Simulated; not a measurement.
Abridged output:

```
Pseudopotential: Ga, paw, valence charge 13
Pseudopotential: S, paw, valence charge 6
Crystal: 5 atoms, lattice volume = 99.971 Å³
Basis set: ecut = 500 eV, 2541 PW (Γ), exchange–correlation on 108×108×288 points (64 copies of the dense FFT grid, shifted against one another)
Bands: 27, of which v1, the nominal top of the filled ones, is band 22 counted from 1 (21 counted from 0)
Symmetry: 12 space group operations
k-points: 58 of 484
Functional: x = r2scan, c = r2scan; τ floored in thin density (d = 2e-4 eV/Å³)
SCF iter   1: F=—  HF=-10301.177296 eV  |F-HF|=—  |Δ(HF+E_count)|=         —  Δρ=9.88e-3  dr2=8.34e-2  dr2_τ=2.30e-2  ethr=1.77e-3  ⟨swp⟩=5.8  Hψ=7154  notcnv=0
SCF iter   2: F=—  HF=-10301.220820 eV  |F-HF|=—  |Δ(HF+E_count)|=   4.35e-2  Δρ=3.91e-3  dr2=1.50e-2  dr2_τ=3.01e-4  ethr=1.90e-4  ⟨swp⟩=2.3  Hψ=3570  notcnv=0  defer=43
SCF 1 converged in 9 iterations: F = -10301.220379 eV  dr2 = 4.58e-10
SCF converged after 9 iterations
Free energy (F): -10301.220379 eV
Internal energy: -10301.220352 eV  (E = F + TS)
E sigma→0 (E₀):  -10301.220365 eV
Entropy (-TS):   -0.000027 eV (-0.005 meV/atom)
Fermi energy:    6.108846 eV
--- Forces (eV/Å), atoms counted from 1 ---
  atom   1  Ga    -0.00000000     0.00000000     0.00027239
  atom   2  Ga     0.00000000     0.00000000    -0.00027239
  atom   3  S      0.00000000     0.00000000     0.00000000
  atom   4  S      0.00000000    -0.00000000     0.00071077
  atom   5  S      0.00000000     0.00000000    -0.00071077
--- Stress (GPa, compression-positive) ---
       -0.000181       0.000000       0.000000
       -0.000000      -0.000181       0.000000
        0.000000       0.000000      -0.000611
  P = ⅓ Tr σ = -0.0003 GPa (-0.003 kbar)
```

What was computed, and what are the main results?

Ga2S3 (space group P-3m1, No. 164), 5 atoms in the cell, with r2SCAN (plane waves to 500 eV, PAW, no spin-orbit coupling). The last SCF converged to F = -10301.220379 eV, or -2060.2441 eV per atom, at a pressure of 0.00 GPa. The total energy compares only with runs of the same code, potentials and settings.

No symmetry-breaking start was tried, so stability is untested. The base is a generated model structure; Ga2S3 need not exist in this form.
